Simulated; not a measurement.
A structure of rock-salt TaC (1 1 1) on silicon (0 0 1) (film strained to the substrate, started from cuts of the bulks and a machine-learned relaxation; slabs Si36 and C20Ta20, which can lie off the formulas) off equilibrium:

```
CELL_PARAMETERS angstrom
      5.47000     0.00000     0.06671
      2.73500     8.20500    -0.04246
      1.03519    -0.03761    26.75404
ATOMIC_POSITIONS crystal
  Si 0.04274 0.01276 0.07466
  Si 0.36488 0.33361 0.08063
  Si 0.71201 0.67033 0.07738
  Si 0.13149 0.22359 0.03047
  Si 0.56095 0.48534 0.03186
  Si 0.96387 0.80401 0.03153
  Si 0.50973 0.00658 0.18120
  Si 0.83923 0.34024 0.18164
  Si 0.17617 0.67651 0.18104
  Si 0.69220 0.16778 0.12994
  Si 0.02057 0.50673 0.13132
  Si 0.35977 0.84318 0.12801
  Si 0.97752 0.01198 0.28386
  Si 0.31002 0.34526 0.28388
  Si 0.64346 0.67798 0.28376
  Si 0.16000 0.17574 0.23257
  Si 0.49202 0.50959 0.23252
  Si 0.82725 0.84244 0.23255
  Si 0.44936 0.01372 0.38648
  Si 0.77870 0.34963 0.38611
  Si 0.10233 0.68701 0.38645
  Si 0.62856 0.17998 0.33514
  Si 0.96059 0.51361 0.33511
  Si 0.29459 0.84634 0.33518
  Si 0.92210 0.01904 0.49299
  Si 0.24603 0.35891 0.48348
  Si 0.55071 0.69834 0.49342
  Si 0.10048 0.17911 0.43692
  Si 0.42538 0.52665 0.43631
  Si 0.75643 0.85317 0.44113
  Si 0.41347 0.05395 0.57660
  Si 0.67094 0.40477 0.60491
  Si 0.05612 0.59808 0.60359
  Si 0.58832 0.22496 0.53268
  Si 0.89644 0.52464 0.53170
  Si 0.21508 0.86986 0.55473
  C  0.52392 0.01094 0.63924
  C  0.90598 0.22549 0.63529
  C  0.32453 0.42562 0.63382
  C  0.73193 0.59973 0.63560
  C  0.11476 0.80054 0.62061
  C  0.02822 0.62163 0.72892
  C  0.42354 0.82041 0.72622
  C  0.82988 0.01596 0.72659
  C  0.22445 0.21438 0.72853
  C  0.62398 0.42084 0.72965
  C  0.52947 0.22305 0.82297
  C  0.93151 0.42256 0.82300
  C  0.33238 0.62432 0.82271
  C  0.72913 0.82576 0.82223
  C  0.13000 0.02483 0.82278
  C  0.03158 0.83003 0.91572
  C  0.42855 0.03307 0.91966
  C  0.83773 0.22375 0.91942
  C  0.24084 0.42921 0.91834
  C  0.63725 0.62786 0.91702
  Ta 0.76775 0.81285 0.67734
  Ta 0.14710 0.01727 0.67000
  Ta 0.56813 0.21232 0.67929
  Ta 0.98396 0.40658 0.68260
  Ta 0.37711 0.62211 0.68012
  Ta 0.28226 0.42287 0.77535
  Ta 0.68181 0.62122 0.77442
  Ta 0.07717 0.82445 0.77223
  Ta 0.47393 0.01975 0.77220
  Ta 0.87943 0.21797 0.77388
  Ta 0.77940 0.02862 0.86971
  Ta 0.18507 0.22453 0.87056
  Ta 0.58635 0.42510 0.86983
  Ta 0.98348 0.62647 0.86833
  Ta 0.37979 0.82767 0.86835
  Ta 0.28533 0.63492 0.95932
  Ta 0.68279 0.83093 0.95760
  Ta 0.08573 0.02307 0.96406
  Ta 0.48591 0.23798 0.96377
  Ta 0.89688 0.42444 0.95954
```

Method: PBE (plane waves to 420 eV, PAW). Spin–orbit coupling is left out; the runs are not spin-polarised. Its k-point mesh 5×3×1, Fermi–Dirac width 0.05 eV.

### Question
What forces act on the atoms (eV/Å, in the order given), and what is the pressure?

### Answer
```json
[
 {"atom": "Si1", "Fx": "-0.089", "Fy": "-0.070", "Fz": "0.854"},
 {"atom": "Si2", "Fx": "0.443", "Fy": "-0.332", "Fz": "0.527"},
 {"atom": "Si3", "Fx": "-0.247", "Fy": "0.100", "Fz": "0.422"},
 {"atom": "Si4", "Fx": "-0.290", "Fy": "0.581", "Fz": "0.576"},
 {"atom": "Si5", "Fx": "-0.027", "Fy": "0.516", "Fz": "0.763"},
 {"atom": "Si6", "Fx": "0.414", "Fy": "-0.458", "Fz": "0.323"},
 {"atom": "Si7", "Fx": "-0.010", "Fy": "-0.026", "Fz": "0.108"},
 {"atom": "Si8", "Fx": "0.000", "Fy": "-0.087", "Fz": "-0.148"},
 {"atom": "Si9", "Fx": "0.075", "Fy": "0.155", "Fz": "-0.240"},
 {"atom": "Si10", "Fx": "-0.058", "Fy": "-0.060", "Fz": "-0.099"},
 {"atom": "Si11", "Fx": "-0.040", "Fy": "0.147", "Fz": "-0.033"},
 {"atom": "Si12", "Fx": "0.033", "Fy": "0.045", "Fz": "-0.060"},
 {"atom": "Si13", "Fx": "0.046", "Fy": "0.046", "Fz": "0.006"},
 {"atom": "Si14", "Fx": "-0.032", "Fy": "0.035", "Fz": "-0.013"},
 {"atom": "Si15", "Fx": "-0.017", "Fy": "-0.006", "Fz": "0.011"},
 {"atom": "Si16", "Fx": "0.036", "Fy": "-0.013", "Fz": "-0.034"},
 {"atom": "Si17", "Fx": "0.022", "Fy": "0.002", "Fz": "-0.013"},
 {"atom": "Si18", "Fx": "-0.063", "Fy": "-0.004", "Fz": "0.067"},
 {"atom": "Si19", "Fx": "0.057", "Fy": "0.070", "Fz": "-0.012"},
 {"atom": "Si20", "Fx": "-0.078", "Fy": "0.025", "Fz": "0.243"},
 {"atom": "Si21", "Fx": "0.004", "Fy": "0.063", "Fz": "0.087"},
 {"atom": "Si22", "Fx": "-0.053", "Fy": "-0.004", "Fz": "-0.028"},
 {"atom": "Si23", "Fx": "0.079", "Fy": "-0.047", "Fz": "0.003"},
 {"atom": "Si24", "Fx": "-0.038", "Fy": "0.056", "Fz": "-0.005"},
 {"atom": "Si25", "Fx": "0.055", "Fy": "-0.219", "Fz": "-0.273"},
 {"atom": "Si26", "Fx": "-0.041", "Fy": "-0.258", "Fz": "-0.227"},
 {"atom": "Si27", "Fx": "-0.239", "Fy": "0.287", "Fz": "-0.226"},
 {"atom": "Si28", "Fx": "-0.003", "Fy": "-0.054", "Fz": "-0.035"},
 {"atom": "Si29", "Fx": "0.197", "Fy": "0.032", "Fz": "-0.123"},
 {"atom": "Si30", "Fx": "-0.016", "Fy": "0.087", "Fz": "0.004"},
 {"atom": "Si31", "Fx": "0.352", "Fy": "0.003", "Fz": "0.722"},
 {"atom": "Si32", "Fx": "0.057", "Fy": "-0.342", "Fz": "-1.915"},
 {"atom": "Si33", "Fx": "0.035", "Fy": "0.273", "Fz": "-0.359"},
 {"atom": "Si34", "Fx": "-0.286", "Fy": "0.588", "Fz": "0.430"},
 {"atom": "Si35", "Fx": "0.042", "Fy": "-0.552", "Fz": "0.492"},
 {"atom": "Si36", "Fx": "-0.354", "Fy": "-0.430", "Fz": "-0.065"},
 {"atom": "C37", "Fx": "-0.515", "Fy": "0.389", "Fz": "-1.223"},
 {"atom": "C38", "Fx": "-0.024", "Fy": "0.227", "Fz": "-0.625"},
 {"atom": "C39", "Fx": "0.164", "Fy": "0.089", "Fz": "-0.982"},
 {"atom": "C40", "Fx": "0.069", "Fy": "-0.360", "Fz": "-0.465"},
 {"atom": "C41", "Fx": "0.179", "Fy": "-0.360", "Fz": "0.028"},
 {"atom": "C42", "Fx": "-0.110", "Fy": "-0.264", "Fz": "-0.583"},
 {"atom": "C43", "Fx": "-0.026", "Fy": "0.244", "Fz": "-0.126"},
 {"atom": "C44", "Fx": "-0.198", "Fy": "0.228", "Fz": "-0.525"},
 {"atom": "C45", "Fx": "0.088", "Fy": "-0.121", "Fz": "-0.579"},
 {"atom": "C46", "Fx": "0.080", "Fy": "-0.092", "Fz": "-0.442"},
 {"atom": "C47", "Fx": "-0.039", "Fy": "-0.020", "Fz": "-0.293"},
 {"atom": "C48", "Fx": "0.001", "Fy": "-0.213", "Fz": "-0.383"},
 {"atom": "C49", "Fx": "0.051", "Fy": "0.063", "Fz": "-0.298"},
 {"atom": "C50", "Fx": "0.159", "Fy": "-0.039", "Fz": "-0.235"},
 {"atom": "C51", "Fx": "-0.102", "Fy": "-0.057", "Fz": "-0.312"},
 {"atom": "C52", "Fx": "-0.493", "Fy": "0.160", "Fz": "-0.058"},
 {"atom": "C53", "Fx": "0.258", "Fy": "0.034", "Fz": "-0.300"},
 {"atom": "C54", "Fx": "0.261", "Fy": "0.213", "Fz": "-0.042"},
 {"atom": "C55", "Fx": "0.221", "Fy": "-0.229", "Fz": "-0.155"},
 {"atom": "C56", "Fx": "-0.147", "Fy": "-0.023", "Fz": "-0.100"},
 {"atom": "Ta57", "Fx": "-0.479", "Fy": "0.259", "Fz": "0.860"},
 {"atom": "Ta58", "Fx": "0.317", "Fy": "0.128", "Fz": "1.384"},
 {"atom": "Ta59", "Fx": "-0.540", "Fy": "-0.150", "Fz": "1.420"},
 {"atom": "Ta60", "Fx": "0.662", "Fy": "0.197", "Fz": "1.365"},
 {"atom": "Ta61", "Fx": "0.727", "Fy": "0.341", "Fz": "1.583"},
 {"atom": "Ta62", "Fx": "-0.116", "Fy": "0.274", "Fz": "-0.289"},
 {"atom": "Ta63", "Fx": "0.086", "Fy": "-0.198", "Fz": "-0.277"},
 {"atom": "Ta64", "Fx": "0.052", "Fy": "-0.199", "Fz": "-0.286"},
 {"atom": "Ta65", "Fx": "-0.019", "Fy": "-0.022", "Fz": "-0.355"},
 {"atom": "Ta66", "Fx": "0.069", "Fy": "0.259", "Fz": "-0.215"},
 {"atom": "Ta67", "Fx": "0.086", "Fy": "0.141", "Fz": "0.654"},
 {"atom": "Ta68", "Fx": "-0.087", "Fy": "0.058", "Fz": "0.551"},
 {"atom": "Ta69", "Fx": "0.094", "Fy": "0.052", "Fz": "0.453"},
 {"atom": "Ta70", "Fx": "-0.023", "Fy": "-0.192", "Fz": "0.798"},
 {"atom": "Ta71", "Fx": "-0.044", "Fy": "-0.080", "Fz": "0.481"},
 {"atom": "Ta72", "Fx": "0.354", "Fy": "-0.230", "Fz": "-0.624"},
 {"atom": "Ta73", "Fx": "0.112", "Fy": "-0.039", "Fz": "0.246"},
 {"atom": "Ta74", "Fx": "-0.092", "Fy": "-0.081", "Fz": "-0.616"},
 {"atom": "Ta75", "Fx": "-0.282", "Fy": "-0.250", "Fz": "-0.616"},
 {"atom": "Ta76", "Fx": "-0.725", "Fy": "-0.287", "Fz": "-0.547"}
]
```

Pressure: -1.83 GPa.
